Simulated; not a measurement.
Run on GaCuGeSe₄ (I-4, 7 atoms in the cell): dielectric-response calculation.

Computed with LDA (PW92), default PAW files made with PBE (plane waves).

```
CELL_PARAMETERS angstrom
     -2.76146     2.76146     5.42151
      2.76146    -2.76146     5.42151
      2.76146     2.76146    -5.42151
ATOMIC_POSITIONS crystal
  Ga 0.50000 0.50000 0.00000
  Cu 0.25000 0.75000 0.50000
  Ge 0.75000 0.25000 0.50000
  Se 0.11400 0.11832 0.47142
  Se 0.88168 0.35310 0.99568
  Se 0.64690 0.64258 0.52858
  Se 0.35742 0.88600 0.00432
```

Reference input (self-consistent single point, DFT, LDA (PW92), plane waves, default PAW files made with PBE): basis.ecutwfc = 420 eV; kpoints.mp_grid.grid = 5 5 5; hamiltonian.xc = lda; hamiltonian.pseudopotentials = {kind: paw} (the program's default PAW files); scf.occupations.method = fixed. This run's input differs from it in these lines:

Input:
```diff
@@ -16,3 +16,3 @@
 kpoints:
-  mp_grid: { grid: [5, 5, 5] }
+  mp_grid: { grid: [3, 3, 3] }
 hamiltonian:
@@ -22,6 +22,3 @@
   occupations: { method: fixed }
-output:
-  forces: true
-  eigenvalues: true
-  stress: true
+dielectric: {}
```

The program printed (abridged):

```
SCF iter   1: F=—  HF=-36013.867041 eV  |F-HF|=—  |Δ(HF+E_count)|=         —  Δρ=9.02e-3  dr2=7.60e-2  ethr=1.77e-3  ⟨swp⟩=5.0  Hψ=2746  notcnv=0  defer=125
all-band conjugate gradients solve this SCF's bands
preconditioner: auto → Resta (q_TF=auto, 2.549 Å⁻¹)
SCF iter   2: F=—  HF=-36013.871688 eV  |F-HF|=—  |Δ(HF+E_count)|=   4.65e-3  Δρ=8.92e-3  dr2=9.34e-2  ethr=6.91e-5  ⟨swp⟩=2.5  Hψ=1870  notcnv=0  defer=125
   [... lines left out ...]
SCF iter   8: F=—  HF=-36013.851529 eV  |F-HF|=—  |Δ(HF+E_count)|=   9.24e-8  Δρ=6.64e-6  dr2=8.96e-8  ethr=9.18e-10  ⟨swp⟩=2.0  Hψ=1298  notcnv=0  defer=60
SCF iter   9: F=—  HF=-36013.851529 eV  |F-HF|=—  |Δ(HF+E_count)|=   1.02e-8  Δρ=3.63e-6  dr2=1.93e-8  ethr=8.15e-11  ⟨swp⟩=2.0  Hψ=1298  notcnv=0  defer=60
SCF iter  10: F=—  HF=-36013.851529 eV  |F-HF|=—  |Δ(HF+E_count)|=  1.60e-10  Δρ=1.24e-6  dr2=2.28e-9  ethr=1.76e-11  ⟨swp⟩=2.0  Hψ=1292  notcnv=0  defer=60
SCF iter  11: F=-36013.851529 eV  HF=-36013.851529 eV  |F-HF|=7.28e-12  |Δ(HF+E_count)|=  3.78e-10  Δρ=2.27e-7  dr2=9.90e-11  ethr=1.00e-12  ⟨swp⟩=8.9  Hψ=4136  notcnv=0
SCF 1 converged in 11 iterations: F = -36013.851529 eV  dr2 = 9.90e-11
DFPT response loops at Γ: preconditioner auto → Resta (q_TF=auto, 2.549 Å⁻¹)  ε∞=9.4 (no band partly filled) …
── the response to a field inside a basis, on 10×10×12 k-points: an SCF that follows is theirs, and a resumed run solves both again ──
── the response to a field inside a basis, on 8×8×10 k-points: an SCF that follows is theirs, and a resumed run solves both again ──
── the response to a field inside a basis, on 6×6×6 k-points: an SCF that follows is theirs, and a resumed run solves both again ──
Crystal: 7 atoms, lattice volume = 165.370 Å³
   [... lines left out ...]
WARN: field response: inside a basis, on 6×6×6 points, memory doesn't hold the 10×10×12 that were asked …
Free energy (F): -36013.851529 eV
Fermi energy:    7.339268 eV
   [... lines left out ...]
    site 6:
        -1.90413   -0.31539   -0.77053
        -0.13039   -1.12308    0.03256
        -0.51386    0.28304   -1.71434
  Z* charge neutrality: 9.021e-2 e pre-enforcement
  solved inside a basis spanned on kpoints, on 6×6×6 k-points transformed towards the longest dipole, which do not settle them …
```

The run's two self-consistent solutions took 18 iterations in total, 11 of them for the first.

Summary of the result:
- Free energy E − TS (on the zero of these files): -36013.8515 eV
- Top of the valence band (on the code's own zero): 7.34 eV
- Gap on the k-point mesh: 0.68 eV
- ε∞ from the response on 6×6×6 k-points, not converged with the mesh (the program estimates an error of about 1.1) (xx, yy, zz): 11.5, 11.5, 11.1
- Born charges from the same response, with an estimated error of up to about 0.35 e (mean of the diagonal, e): Ga 2.71, Cu 0.82, Ge 2.79, Se -1.58, Se -1.58, Se -1.58, Se -1.58

The starting cell comes from a database of computed structures (which also holds hypothetical and non-ambient phases and stackings), without a prior relaxation at this level. Its lattice was rescaled by up to half a per cent.

Cost on one core of a shared machine: roughly 20 min.
